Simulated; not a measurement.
Given:

```xyz
8
Lattice="10.6609 0.0000 0.0000 0.0000 3.6812 -0.0173 0.0000 -0.0205 4.3557" Properties=species:S:1:pos:R:3 pbc="T T T"
Ge     6.6583     2.7521     2.7514
Ge     9.3331     0.9217     0.5822
Ge     4.0026     0.9087     1.5870
Ge     1.3278     2.7390     3.7562
S      3.7240     2.7273     4.3224
S      1.6064     0.8969     2.1532
S      6.9369     0.9335     0.0160
S      9.0545     2.7638     2.1852
```

No spin polarisation.

The values are results of an electronic-structure code, PBE-D3(BJ), PAW, cutoff 420 eV, no SOC, not measurements. Settings: 3×9×8 k-points, 0.05 eV Fermi–Dirac smearing.

**Question.** Estimate the smallest direct gap.

**Answer.** 1.26 eV.

**Question.** Estimate the pressure (mean of the normal stresses, compression positive).

**Answer.** 0.00 GPa.

**Question.** Estimate the band gap.

**Answer.** 1.24 eV.

The cells carry an imposed strain or load. Stability against distortions was not tested. The cell was made from GeS in the GeS type structure (space group Pnma, No. 62; layered, stacked along the Cartesian x axis) by this change: tensor shear ε_yz = −0.47 %. The program warned that a D3 coordination switch lies within reach, so dispersion energies are less smooth here.
